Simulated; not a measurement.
silicon: the defect Sb on the Si site

The numbers are results of PBE, PAW (plane waves to 420 eV), not measurements. Cell: 64 sites, 2×2×2; final energies on a 2×2×2 shifted mesh. Site at the start: the Si site. Energies of charged states are corrected for periodic images (point charge plus alignment at distant sites). Dielectric constants: PBE linear response of the host. Host gap at this level: 0.61 eV. Finite-size and sampling errors can reach tenths of an eV here. The semilocal functional narrows the gap, so deep levels can fall outside it. Spin–orbit coupling is left out, which matters for these heavy elements. Each state is the lowest found from its start.

Formation energies E_f are given with the Fermi level at the valence-band maximum. Chemical conditions: host crystal and elements as references (Δμ(Si) = 0.00 eV, Δμ(Sb) = 0.00 eV; Sb taken from its element, since no compound that bounds it was computed at this level; only phases computed here count, gases as isolated molecules at 0 K). Reference phases: Sb: rhombohedral Sb, Si: silicon.

| charge | moment (μB) | point group | largest move off a lattice site (Å) | image correction with alignment (eV) | E_f, host crystal and elements as references (eV) |
|---|---|---|---|---|---|
| +1 | not spin-polarised | Td | 0.20 | 0.30 | 0.49 |
| 0* | fractional | – | 0.22 | – | – |
| −1* | not spin-polarised | Td | 0.23 | – | – |

* At this level the carrier isn't localised at the defect: at charge 0 electrons occupy the conduction band; at charge −1 electrons occupy the conduction band. Such a state is shallow or no state of the defect, and this cell gives it no level.

Point groups are those of the whole cell at tolerances of 0.03 and 0.1 Å ("near" where only the looser one holds); none is given for unsettled states.

All states together cost roughly 21 core-minutes.
